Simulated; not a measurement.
## Cr2As: magnetic orders

Base system: Cr2As (space group P4/nmm, No. 129; a = 3.4995 Å, c = 6.2210 Å; ferrimagnetic).

Each order is relaxed in cell and atoms; arrows give the starting signs on the magnetic atoms.

Computed with PBEsol, spin-orbit coupling left out.

Notes on the quantities. energy relative to the base: σ→0; to 0.01 eV only: unlike meshes or grids; space group: of the atoms, moments ignored.

| case | shortest interatomic distance | energy relative to the base | space group |
|---|---|---|---|
| base | 2.402 Å | 0.00 eV/atom | P4/nmm (No. 129) |
| ↑↓↑↓↓↑↓↑ start, q = (0, 1/2, 0), 12 atoms | 2.379 Å | 0.00 eV/atom | Pmmn (No. 59) |
| ↑↑↓↓ start, q = (0, 0, 0), 6 atoms | 2.402 Å | 0.00 eV/atom | P4/nmm (No. 129) |
| non-magnetic | 2.392 Å | +0.04 eV/atom | P4/nmm (No. 129) |

Other magnetic orders, which the real material may have, were not ruled out. Whether these cells are dynamically stable was not tested. Starting moments died away, wholly or in part, for ↑↓↑↓↓↑↓↑ start, q = (0, 1/2, 0), 12 atoms, the base and ↑↑↓↓ start, q = (0, 0, 0), 6 atoms; another magnetic solution may exist. Spin-polarised in the final run: base and ↑↑↓↓ start, q = (0, 0, 0), 6 atoms; the other runs are not.
